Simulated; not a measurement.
Migration barriers of vacancies in oxides: PBE bands (plane waves to 420 eV, PAW, climbing-image NEB) beside r2SCAN single points (500 eV) at the PBE geometries. Forward barriers of single hops from the lowest site run, static nuclei, no finite-size correction. The rows are a random draw from the bands that converged and passed our checks of state and shape. Saddle orders were checked for a part of the study's bands only and are not shown. Vacancies start on their lattice site; split forms were not set up. Charge states are imposed. Spin-orbit coupling is left out.

```json
[
 {"Defect": "O vacancy in ferroelectric LiNbO3, charge +2", "Route": "a nearby O jumps into the vacancy", "Hop (Å), direction in the unit cell": "2.81 along (-0.24, 0.38, 0.00)", "End over start, densest mesh run (eV)": "0.00", "Cell and PBE mesh": "120 sites, Γ", "r2SCAN k-points": "same mesh", "PBE (eV)": "0.74", "r2SCAN (eV)": "0.78"},
 {"Defect": "O vacancy in alpha Ga2O3, charge +2", "Route": "a nearby O jumps into the vacancy", "Hop (Å), direction in the unit cell": "2.64 along (0.07, 0.33, -0.16)", "End over start, densest mesh run (eV)": "0.00", "Cell and PBE mesh": "120 sites, Γ", "r2SCAN k-points": "same mesh", "PBE (eV)": "1.35", "r2SCAN (eV)": "?"},
 {"Defect": "O vacancy in polar orthorhombic HfO2, charge +2", "Route": "a nearby O jumps into the vacancy", "Hop (Å), direction in the unit cell": "2.40 along (-0.44, -0.12, 0.00)", "End over start, densest mesh run (eV)": "0.00", "Cell and PBE mesh": "96 sites, Γ", "r2SCAN k-points": "same mesh", "PBE (eV)": "0.58", "r2SCAN (eV)": "0.61"},
 {"Defect": "O vacancy in rutile SnO2, charge +2", "Route": "a nearby O jumps into the vacancy", "Hop (Å), direction in the unit cell": "2.37 along (-0.35, -0.35, 0.00)", "End over start, densest mesh run (eV)": "0.00", "Cell and PBE mesh": "72 sites, one k-point at (0.250, 0.250, 0.250)", "r2SCAN k-points": "same mesh", "PBE (eV)": "1.09", "r2SCAN (eV)": "0.96"},
 {"Defect": "O vacancy in theta Al2O3, charge +2", "Route": "a nearby O jumps into the vacancy (strongly reconstructed ends)", "Hop (Å), direction in the unit cell": "2.64 along (-0.16, -0.47, -0.31)", "End over start, densest mesh run (eV)": "0.06", "Cell and PBE mesh": "120 sites, Γ", "r2SCAN k-points": "same mesh", "PBE (eV)": "2.17", "r2SCAN (eV)": "2.28"},
 {"Defect": "O vacancy in monoclinic HfO2, charge +2", "Route": "a nearby O jumps into the vacancy", "Hop (Å), direction in the unit cell": "2.61 along (0.13, 0.45, 0.18)", "End over start, densest mesh run (eV)": "0.00", "Cell and PBE mesh": "96 sites, Γ", "r2SCAN k-points": "same mesh", "PBE (eV)": "1.33", "r2SCAN (eV)": "?"},
 {"Defect": "O vacancy in ferroelectric LiNbO3, charge +2", "Route": "a nearby O jumps into the vacancy", "Hop (Å), direction in the unit cell": "2.42 along (0.33, -0.20, 0.00)", "End over start, densest mesh run (eV)": "0.00", "Cell and PBE mesh": "120 sites, Γ", "r2SCAN k-points": "same mesh", "PBE (eV)": "0.75", "r2SCAN (eV)": "0.80"},
 {"Defect": "O vacancy in theta Al2O3, charge +2", "Route": "a nearby O jumps into the vacancy (strongly reconstructed ends)", "Hop (Å), direction in the unit cell": "2.58 along (0.15, -0.48, -0.14)", "End over start, densest mesh run (eV)": "0.88", "Cell and PBE mesh": "120 sites, Γ", "r2SCAN k-points": "same mesh", "PBE (eV)": "2.49", "r2SCAN (eV)": "2.59"}
]
```

Problem. Fill in the missing entries.

Solution. 
- O vacancy in alpha Ga2O3, charge +2, r2SCAN (eV): 1.21
- O vacancy in monoclinic HfO2, charge +2, r2SCAN (eV): 1.45
